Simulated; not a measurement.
Consider Sr in the fcc (Cu type) structure (space group Fm-3m, No. 225; a = 6.0294 Å). Axes: x, y, z lie along the cube axes.

All numbers come from Kohn–Sham DFT with the PBE functional, run with PAW and 420 eV plane waves, scalar-relativistic without spin-orbit coupling.

For the base:

```
Quantity  Result
--------  ------
Band gap    zero
```

The change: a free-standing slab of 6 layers (6 atoms, 1 a layer) is cut normal to [111], with 15 Å of vacuum and the in-plane cell held at bulk.

### Question
Estimate the effect on the band gap, excess energy per area of both faces and change of the spacing d12 from its bulk value of 3.481 Å.

### Answer
The band gap is still zero; the excess energy per area of both faces (slab less bulk energy over the cell's area: twice a surface energy) is 0.7 J/m² (uncertain by up to 0.06 J/m²); the change of the spacing d12 from its bulk value of 3.481 Å is -2.4 %.

The excess energy carries the mismatch between the slab's and the bulk's meshes. No phonon test of stability was made.
